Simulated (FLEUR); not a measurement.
## Several settings converged on ZnSe (R3m, 2 atoms in the cell)

```xyz
2
Lattice="0.0000 2.8208 2.8208 2.8208 0.0000 2.8208 2.8208 2.8208 0.0000" Properties=species:S:1:pos:R:3 pbc="T T T"
Zn     0.0289     0.0289     0.0289
Se     1.4104     1.4104     1.4104
```

Base method: LDA (Perdew-Zunger), all-electron FLAPW (FLEUR), scalar-relativistic valence run with FLEUR.

Base settings: Kmax = 3.8 1/bohr; GmaxXC = 13.3 1/bohr; xcFunctional = pz; jspins = 1; l_soc = F; mode = hist; fermiSmearingEnergy = 0.00036749 Htr; mesh (inpgen div1-3) = 3 3 3; inpgen gamma flag = false; Gmax = 13.3 1/bohr.

**The k-point mesh**

Moved along: kpt_gamma.

Only quantities that move along the ladder and can be compared are tabulated.

These are the values that this program gave, and no reference: the default basis lacks the next d shell.

| kpt_div | free energy less the last step's (meV/atom) | gap on the mesh (eV) |
|---|---|---|
| 2 2 2 | 769.23 | 0.855 |
| 3 3 3 | 136.62 | 1.000 |
| 5 5 5 | 11.85 | 1.053 |
| 7 7 7 | 0.01 | 1.059 |
| 9 9 9 | 2.28 | 1.060 |
| 11 11 11 | 0.29 | 1.060 |
| 13 13 13 | -0.62 | 1.060 |
| 16 16 16 | 0.80 | 1.060 |
| 18 18 18 | 0.00 | 1.060 |

From 7 7 7 on, the free energy scatters within 2.3 meV/atom of the last step without a trend, while the gap stands still. This scatter is numerical noise of the runs, so these energies can't rank the denser meshes.

**Shifted k-point meshes**

Only quantities that move along the ladder and can be compared are tabulated.

These are the values that this program gave, and no reference: the default basis lacks the next d shell.

| kpt_div | free energy less the last step's (meV/atom) | largest difference of a force vector from the last step's (eV/Å) |
|---|---|---|
| 2 2 2 | 21.64 | 0.487 |
| 4 4 4 | -3.56 | 0.024 |
| 6 6 6 | 0.92 | 0.002 |
| 8 8 8 | 1.52 | 0.000 |
| 10 10 10 | 0.37 | 0.000 |
| 12 12 12 | -0.18 | 0.000 |
| 14 14 14 | 0.10 | 0.000 |
| 18 18 18 | 0.18 | 0.000 |
| 22 22 22 | 0.00 | 0.000 |

Coarsest kpt_div that holds the forces within 0.005 eV/Å of the last step, with all finer ones: 6 6 6; the step before is off by 0.024 eV/Å.

From 6 6 6 on, the free energy stays within 1.5 meV/atom of the last step but scatters without a trend. This too is numerical noise, and no mesh is picked by a tighter limit on the energy.

**The width of Fermi-Dirac smearing**

The mesh stays at the base's, so the ladder's end is converged at best in this setting alone.

Only quantities that move along the ladder and can be compared are tabulated; the gap is left out on so coarse a mesh.

These are the values that this program gave, and no reference: the default basis lacks the next d shell.

| fermiSmearingEnergy | free energy less the last step's (meV/atom) | largest difference of a force vector from the last step's (eV/Å) |
|---|---|---|
| 0.0367493 Htr | -312.96 | 0.028 |
| 0.0183747 Htr | -37.24 | 0.007 |
| 0.00734986 Htr | -2.10 | 0.002 |
| 0.00367493 Htr | -0.08 | 0.000 |
| 0.00073499 Htr | 0.00 | 0.000 |

Widest fermiSmearingEnergy that holds the free energy within 5 meV/atom of the last step, with all finer ones: 0.00734986 Htr; the step before is off by 37 meV/atom.

Widest fermiSmearingEnergy that holds the forces within 0.02 eV/Å of the last step, with all finer ones: 0.0183747 Htr; the step before is off by 0.028 eV/Å.

On the base run: the starting cell has typed, rounded lattice constants, without a prior relaxation at this level. Its lattice was rescaled by up to half a per cent. One atom was moved a little off its site on purpose. Values depend on the basis (sphere radii, cutoffs, local orbitals), which need not be converged.
